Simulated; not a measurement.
The parent structure is SiC in the wurtzite structure (space group P6_3mc, No. 186).

```
SiC
1.0
    3.07548     0.00000     0.00000
   -1.53774     2.66344     0.00000
    0.00000     0.00000     5.04859
Si C
2 2
Cartesian
  1.53774   0.88781   0.00251
  0.00000   1.77563   2.52681
  1.53774   0.88781   3.15387
  0.00000   1.77563   0.62957
```

Level of theory: plane-wave PAW DFT at the r2SCAN level (unnamed code 500 eV), no spin-orbit coupling, earlier PAW set.

Base values:

| Quantity | Result |
|---|---|
| Density | 3.22 g/cm³ |
| Gap character | indirect, Γ → K |
| Band gap | 2.65 eV |
| Width of the top valence band | 4.03 eV |

Perturbation: full substitution C → S, then cell and atoms are relaxed.

**Question.** What does the calculation give for the density after the change?

**Answer.** The density shrinks by 1.08 g/cm³ to 2.14 g/cm³.

**Question.** How does this affect the gap character?

**Answer.** The gap character becomes indirect, H → K–Γ (83 % along) (base: indirect, Γ → K).

**Question.** Predict the new band gap.

**Answer.** The band gap falls by 2.37 eV (2.65 eV → 0.28 eV).

**Question.** Estimate the effect on the width of the top valence band.

**Answer.** The width of the top valence band decreases by 0.59 eV (4.03 eV → 3.44 eV).

No phonon test of stability was made. As relaxed here, SiS is a hypothetical phase, not in the database extracts checked. SiS changed shape or symmetry markedly on relaxing and may have left the parent's structure type. The zero or small gap of SiS can change with the level of theory.
